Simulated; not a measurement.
The reference is Y in the hcp (Mg type) structure (space group P6_3/mmc, No. 194; a = 3.6523 Å, c = 5.7029 Å; relaxed with 0.1 eV smearing). Axes: x lies along a and z along c of the hexagonal cell.

Structures relaxed with plane-wave PAW DFT at the PBE level (unnamed code 420 eV), no spin-orbit coupling.

Base:

Simulated powder pattern, Co Kα, λ = 1.79026 Å (kinematic, ideal powder, no thermal factors, no anomalous dispersion; the 8 strongest lines at most, above 2 %, up to 2θ = 90°):

| 2θ (°) | I/Imax (%) | hkl |
|---|---|---|
| 32.88 | 24 | (100) |
| 36.59 | 24 | (002) |
| 37.76 | 100 | (101) |
| 50.00 | 15 | (102) |
| 58.70 | 19 | (110) |
| 66.65 | 19 | (103) |
| 71.19 | 21 | (112) |
| 71.94 | 16 | (201) |

The change: a pure shear with ε_xz = ε_zx = 0.0086; the atoms relax in the strained cell.

After the change:

Simulated powder pattern, Co Kα, λ = 1.79026 Å (kinematic, ideal powder, no thermal factors, no anomalous dispersion; the 8 strongest lines at most, above 2 %, up to 2θ = 90°):

```json
[
 {"2θ (°)": "32.88", "d (Å)": "3.163", "I/Imax (%)": "71", "hkl": "(010)"},
 {"2θ (°)": "36.60", "d (Å)": "2.851", "I/Imax (%)": "71", "hkl": "(002)"},
 {"2θ (°)": "37.52", "d (Å)": "2.783", "I/Imax (%)": "100", "hkl": "(101)"},
 {"2θ (°)": "37.76", "d (Å)": "2.766", "I/Imax (%)": "98", "hkl": "(011)"},
 {"2θ (°)": "38.01", "d (Å)": "2.749", "I/Imax (%)": "97", "hkl": "(1 0 -1)"},
 {"2θ (°)": "58.71", "d (Å)": "1.826", "I/Imax (%)": "56", "hkl": "(110)"},
 {"2θ (°)": "70.88", "d (Å)": "1.544", "I/Imax (%)": "21", "hkl": "(112)"},
 {"2θ (°)": "71.52", "d (Å)": "1.532", "I/Imax (%)": "21", "hkl": "(1 1 -2)"}
]
```

The indices refer to the base's conventional cell; one index is shown for lines that coincide. The space group is now C2/c (No. 15).

Whether these cells are dynamically stable was not tested. The final runs are not spin-polarised.
